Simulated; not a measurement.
Levels about the gap of amorphous In16Sb4O34 (54 atoms in a cell of 753 Å³, 6.33 g/cm³; zone centre alone, so wide bands show as single levels with stretches between that a denser mesh fills), at the geometry that PBE relaxed, where it gives 0.1 GPa on a denser mesh. The participation number counts the atoms over which a state spreads; weights are charges in smoothed Voronoi cells. The levels come from a single point, so bond lengths are those of that geometry. Method of the levels: r2SCAN, scalar-relativistic without spin-orbit coupling. Sampling: the zone centre alone; Fermi-Dirac width 0.02 eV; no spin polarisation. With In³⁺, Sb⁵⁺ and O²⁻ the formal charges balance, so the composition by itself leaves no holes or extra electrons. At PBE the levels at the filled edge of the gap are localised (band-tail or defect states).

Preparation: random packing, a CHGNet melt and quench, and a DFT relaxation. O atoms were pushed apart under 1.9 Å during the dynamics, to hinder bonds among them. The hot cell started wider than the set density and was brought back towards it in steps. It is the lowest in DFT energy of 2 quenches. It is a model cell: composition and starting density were chosen by hand, and all elements were melted together. No dispersion term was used. Its density started from a set value of 6.16 and ended at 6.33 g/cm³. The simulated quench (nominally 230 K/ps over its main leg) is rapid and tends to freeze in more defects than a deposited or slowly cooled glass has. Values belong to this one cell and scatter from quench to quench. The volume was free in the relaxation, at fixed shape. Stress components on the final sampling reach 2.6 GPa. On a 2×2×2 Γ-centred mesh force components of up to 0.18 eV/Å stay, since the relaxation ran on the zone centre alone.

```csv
"E - E(highest filled), eV",filling,participation number,largest on,weight O,weight In,weight Sb
-0.38,filled,10.7,"O, 3 neighbours",0.95,0.04,0.01
-0.33,filled,13.0,"O, 3 neighbours",0.96,0.04,0.01
-0.29,filled,9.4,"O, 3 neighbours",0.95,0.04,0.01
-0.20,filled,8.1,"O, 3 neighbours",0.96,0.04,0.01
-0.19,filled,10.2,"O, 3 neighbours",0.95,0.04,0.01
-0.13,filled,13.4,"O, 3 neighbours",0.95,0.04,0.01
0.00,filled,5.7,"O, 3 neighbours",0.96,0.03,0.01
0.85,empty,48.7,"In, 5 neighbours",0.54,0.40,0.07
3.61,empty,9.2,"In, 5 neighbours",0.55,0.39,0.06
3.87,empty,29.6,"In, 5 neighbours",0.58,0.37,0.05
3.93,empty,28.7,"Sb, 6 neighbours",0.61,0.26,0.14
4.15,empty,34.6,"In, 5 neighbours",0.58,0.36,0.05
4.28,empty,34.2,"In, 5 neighbours",0.57,0.34,0.09
4.41,empty,34.1,"In, 6 neighbours",0.60,0.31,0.10
```

Most localised among these is the filled level at +0.00 eV, on a O atom, which has 3 neighbours (In 2.07 Å, In 2.12 Å, In 2.29 Å).
